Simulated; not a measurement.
Consider the following.

```
CELL_PARAMETERS angstrom
      0.04385     2.83519     2.83519
      2.83519     0.04385     2.83519
      2.83519     2.83519     0.04385
ATOMIC_POSITIONS crystal
  Ge 0.00109 0.00109 0.00109
  Ge 0.24891 0.24891 0.24891
```

Calculation: PBE with spin-orbit coupling, rigid bands (plane waves, PAW). Condition of this run: biaxial stress in (111) of 2.8 GPa (compression positive) (the target of the relaxation). Cell: cell and atoms relaxed with PBEsol, then loaded as said.

Problem. Is this a good metal at this level?

Solution. No. No gap shows, but r2SCAN opens one on the same cell, so the missing gap may be the functional's error (that test had no spin-orbit coupling). N(E_F) = 0.0125 states/eV a cell at 300 K and the Drude plasma energy along the best axis is 0.29 eV, several times under that of a simple or noble metal.
